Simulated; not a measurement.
A computed series for hypothetical rock salt YSi: point defects

Consider a 16-atom supercell of YSi in the rock salt structure (space group Fm-3m, No. 225; a hypothetical phase, not in the database extracts checked) at its relaxed geometry.

```
CELL_PARAMETERS angstrom
      0.00000     5.83466     5.83466
      5.83466     0.00000     5.83466
      5.83466     5.83466     0.00000
ATOMIC_POSITIONS crystal
  Si 0.00000 0.00000 0.00000
  Si 0.00000 0.00000 0.50000
  Si 0.00000 0.50000 0.00000
  Si 0.00000 0.50000 0.50000
  Si 0.50000 0.00000 0.00000
  Si 0.50000 0.00000 0.50000
  Si 0.50000 0.50000 0.00000
  Si 0.50000 0.50000 0.50000
  Y  0.25000 0.25000 0.25000
  Y  0.25000 0.25000 0.75000
  Y  0.25000 0.75000 0.25000
  Y  0.25000 0.75000 0.75000
  Y  0.75000 0.25000 0.25000
  Y  0.75000 0.25000 0.75000
  Y  0.75000 0.75000 0.25000
  Y  0.75000 0.75000 0.75000
```

One neutral defect a cell, atoms relaxed at fixed cell.

Computed with r2SCAN, no spin-orbit coupling, earlier PAW set.

| variant | pressure | largest displacement of a host atom from its site in the perfect cell |
|---|---|---|
| perfect supercell | 0.0 GPa | – |
| Si on a Y site (antisite) | 0.0 GPa | 0.11 Å |
| H interstitial (started 2.06 Å from the nearest host atom), symmetric start | 0.2 GPa | 0.11 Å |
| C on a Si site | -2.7 GPa | 0.33 Å |
| Y vacancy | -2.5 GPa | 0.25 Å |
| Si vacancy, symmetric start | 0.5 GPa | 0.13 Å |

In so small a cell the defect repeats every few ångströms: this is an ordered compound, not a dilute defect. Defects with a symmetric start kept the site's symmetry and may sit on a saddle; the others started slightly shaken. The final runs are not spin-polarised. An odd electron count without spin: Y7Si9, Y8Si8H and Y7Si8. Y7Si9, YSi, Y8Si8H and Y8Si7C have a high density of states at the Fermi level and may be magnetic at this level.
